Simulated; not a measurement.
SrB6: element substitutions

Take SrB6 (space group Pm-3m, No. 221; a = 4.173 Å) as the base.

Each row replaces one element on all its sites; cell and atoms are relaxed.

Computed with PBEsol, spin-orbit coupling left out.

Candidates:
(a) B → Tl
(b) B → Li
(c) B → Cr

Before the change:

| Quantity | Value |
|---|---|
| Volume per atom | 10.38 Å³ |

### Question
Order them by volume per atom, lowest first.

### Answer
(c) B → Cr (21.07 Å³), (b) B → Li (32.39 Å³), (a) B → Tl (52.35 Å³)

No phonon test of stability was made. As relaxed here, SrTl6, SrLi6 and SrCr6 are hypothetical phases, not in the database extracts checked. Starting moments died away, wholly or in part, for B → Cr; another magnetic solution may exist. All final runs are without spin polarisation.
